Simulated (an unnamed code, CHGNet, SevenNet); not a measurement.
## PbI₂ (R-3m, No. 166): properties by level of theory

```csv
level (code),lattice constant a (Å),lattice parameter c (Å)
CHGNet 0.3.0,4.648,23.791
CHGNet-r²SCAN,4.615,22.206
SevenNet-0,4.677,23.939
SevenNet-l3i5,4.679,23.538
PBEsol (unnamed code),4.542,21.447
```

Caveats: each level relaxed its own cell, with the symmetry kept. PBEsol has no dispersion term, and neither has the PBE data on which CHGNet 0.3.0 and the SevenNet models were trained, which matters for the spacing of the layers and so for c. The unnamed code's density-functional and Hartree–Fock values are scalar-relativistic unless marked +SOC, with PAW data made under PBE.

The computed numbers hold no vibrational or temperature effects.

The unnamed code is a program for electronic structure.
